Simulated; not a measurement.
This concerns the reaction energy. Reaction: TiI4 (gas) → Ti (hcp) + 2 I2 (gas). The sign is products less reactants.

Ti (hcp, P6₃/mmc), 2 atoms in the cell; spin state with PBE: run without spin, k-point mesh 24×24×14 on the run's own vectors. Conventional cell: a = b = 2.9391 Å, c = 4.6556 Å, α = β = 90.00°, γ = 120.00°.

An isolated I2 molecule (singlet) in a box of 11 × 11 × 15 Å.

An isolated TiI4 molecule (singlet) in a box of 14 × 14 × 15 Å.
```xyz
5

Ti     0.0000     0.0000     0.0000
I      1.4752     1.4752     1.4752
I      1.4752    -1.4752    -1.4752
I     -1.4752     1.4752    -1.4752
I     -1.4752    -1.4752     1.4752
```

All numbers come from an electronic-structure code, plane waves with PAW, the program's default PAW set, cutoff 420 eV, 500 eV for r2SCAN. The structures are at rest with PBE; other levels are single points on them. HSE06 runs on coarser k-point meshes, mended by the PBE difference between the two meshes. Some cells are metallic or hold partly filled levels, where a hybrid on a coarse mesh is less sure. Neutral cells; Fermi-Dirac smearing of at most 0.10 eV in the solids, energies taken to zero width. The lattices are those relaxed with PBE, so at other levels the solids can be strained, which adds to the spread. A dispersion term (D3(BJ), or D4 for r2SCAN) was computed beside these levels and is taken off wherever the name lacks it. Static lattices, no vibrational contributions. The structures are the rest points that the relaxations reached, not proven lowest. The runs are scalar-relativistic, without spin-orbit coupling.

Question: Give the value at the level r2SCAN.

Answer: 5.08 eV, for TiI4 (gas) → Ti (hcp) + 2 I2 (gas).

Question: List the value at the remaining levels and say how far they part.

Answer: 
| Level | value (eV) | less r2SCAN |
|---|---|---|
| HSE06 | 4.82 | -0.26 |

The levels span 0.26 eV, from HSE06 (4.82) to r2SCAN (5.08).
